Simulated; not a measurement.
Consider a (110) superlattice of 7 layers of Ge and 7 of InP (both in the zinc blende type), in-plane lattice that of Ge; the cell holds Ge14In7P7; the substrate's cell, relaxed on its own mesh, departs from cubic by 0.3 %.

Calculation: PBE (plane waves to 420 eV, PAW). Spin–orbit coupling is left out; PBE gaps are too small against experiment. Its k-point mesh 8×6×1, Fermi–Dirac width 0.01 eV.

### Question
Predict its period and gap.

### Answer
| Item | Result |
|---|---|
| period | 29.40 Å |
| in-plane lattice vector | 4.078 Å |
| strain of bulk InP held on this lattice, in plane and along the normal | -3.23 and -3.50 %, then +2.58 % |
| PBE gap of the superlattice over the mesh and listed points off it | under 0.05 eV |
